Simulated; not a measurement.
The starting structures come from a database of crystals and need not be the phases stable at ambient conditions.

 Where the default PAW files enter, the runs use the earlier of the program's two default sets.

# Evanescent states of Mg(RhO2)2 (Fd-3m, spinel, not sure to be the ambient phase, 14 atoms a cell, 11.2 Å³ an atom, -3 GPa at this level) along the normal of (111)

These are PBEsol (plane waves, PAW) values and carry that method's errors.

No gap correction and no spin-orbit coupling.

Energies count from the valence-band top; κ is the least over a 6×6 mesh across the current.

```tsv
E (eV)	κ (1/Å)	where
0.04	0.149	off Γ
0.10	0.241	off Γ
0.17	0.291	off Γ
0.24	(withheld)	off Γ
0.32	(withheld)	off Γ
0.39	(withheld)	off Γ
0.46	(withheld)	off Γ
0.53	(withheld)	off Γ
0.59	(withheld)	off Γ
0.67	(withheld)	off Γ
0.73	(withheld)	off Γ
0.81	(withheld)	off Γ
0.88	0.145	off Γ
0.94	0.107	off Γ
1.01	0.031	off Γ
```

### Question
Fill in the missing entries.

### Answer

- 0.24, κ (1/Å): 0.287
- 0.32, κ (1/Å): 0.280
- 0.39, κ (1/Å): 0.271
- 0.46, κ (1/Å): 0.260
- 0.53, κ (1/Å): 0.248
- 0.59, κ (1/Å): 0.234
- 0.67, κ (1/Å): 0.217
- 0.73, κ (1/Å): 0.197
- 0.81, κ (1/Å): 0.174
